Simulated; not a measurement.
Consider ZrO₂ (space group Pca2_1, No. 29).

```
ZrO2
1.0
    5.25663     0.00000     0.00000
    0.00000     5.05013     0.00000
    0.00000     0.00000     5.07040
Zr O
4 8
Direct
  0.03136   0.26723   0.24730
  0.96864   0.73277   0.74730
  0.53136   0.73277   0.24730
  0.46864   0.26723   0.74730
  0.36719   0.07007   0.10870
  0.63281   0.92993   0.60870
  0.86719   0.92993   0.10870
  0.13281   0.07007   0.60870
  0.23208   0.53820   0.99999
  0.76792   0.46180   0.49999
  0.73208   0.46180   0.99999
  0.26792   0.53820   0.49999
```

Cartesian axes are those of the cell as printed.

The values are results of PBEsol, spin-orbit coupling left out, not measurements.

The change: uniaxial strain ε_zz = +0.80 %, all other strain components held at zero; the atoms relax in the strained cell.

Question: Predict the stress tensor and what it implies for the stiffness.

Answer: Stress of the strained cell less that of the base (GPa, compression positive):
```
  -0.88    0.00    0.00
   0.00   -1.01    0.00
   0.00    0.00   -2.92
```

Then −Δσ_ii/ε with ε = 0.0080 gives relaxed-ion elastic constants: C33 ≈ 365 GPa, C13 ≈ 110 GPa and C23 ≈ 126 GPa.

Stability against distortions was not tested. This is not the structure that ZrO2 has at room temperature and ambient pressure.
